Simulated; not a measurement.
Cost and result by functional for the adsorption energy of F on the 1x1 (10-10) surface of wurtzite ZnO (cut with top plane O + Zn), one in a 2x1 cell, started at the site 'top Zn #2', in the program (plane waves, PAW). Single points on the PBE structure, on one kind of machine; costs are rough ratios of the slab run's core time (references not counted) to the cheapest single point. r2SCAN's cost holds its higher cutoff (500 against 420 eV). Differences are taken against r2SCAN for comparison alone: no measured value is at hand, so the table doesn't rank accuracy. The points keep PBE's geometry, so the relaxation of a polaron and the settling of charge on one site are left out.

Slab: 33 atoms, 9.4 Å thick at the start under the adsorbate (thin: gaps and levels are the slab's own); k 3x4x1, smearing 0.01 eV, dipole-corrected; 16 atoms held, the rest relaxed; symmetry of the start imposed; spin-polarised, ending with about 0.5 μB a cell, a value that depends on the mesh; orders that need a larger cell were not tried, no spin-orbit, no U, no dispersion correction. The slab shows no gap on its mesh. At the end it is bonded to 2 Zn. In PBE it is, or lies within 0.03 eV of, the lowest of the starts that converged. These notes are the PBE run's. RPBE: The program's check for a lower electronic state was not made. r2SCAN: The program's check for a lower electronic state was not made. Adsorption energies are against ½ F2(g). A negative adsorption energy means that the adsorbate is more stable on the surface than in its reference.

| functional | relative cost | adsorption energy (eV) | less r2SCAN (eV) |
|---|---|---|---|
| RPBE | 1 | -1.48 | 0.16 |
| r2SCAN | 3 | -1.64 | 0.00 |
| PBE (the relaxed run's value) | – | -1.54 | 0.10 |

The values span 0.16 eV, while the single points' costs differ by a factor of roughly 3. Differences are of unrounded values.

The program is a quantum-chemistry and plane-wave code.
